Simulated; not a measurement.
## Al, response to strain

The reference is Al in the fcc (Cu type) structure (space group Fm-3m, No. 225; a = 4.0408 Å; relaxed with 0.1 eV smearing). Axes: x, y, z lie along the cube axes.

Strains are applied to the cell and any free atomic positions relax; under biaxial strain the out-of-plane vector relaxes too.

All numbers come from Kohn–Sham DFT with the PBE functional, run with PAW and 420 eV plane waves, no SOC, earlier PAW set.

Candidates:
(a) isotropic strain +0.79 %
(b) biaxial strain −3.45 %, plane normal [110], relaxed out of plane
(c) isotropic strain +3.62 %

Notes on the quantities. energy relative to the base: free energy F.

**Question.** Order them by energy relative to the base, lowest first.

**Answer.** (a) isotropic strain +0.79 % (+2.2 meV/atom), (b) biaxial strain −3.45 %, plane normal [110], relaxed out of plane (+16 meV/atom), (c) isotropic strain +3.62 % (+41 meV/atom)

Whether these cells are dynamically stable was not tested.
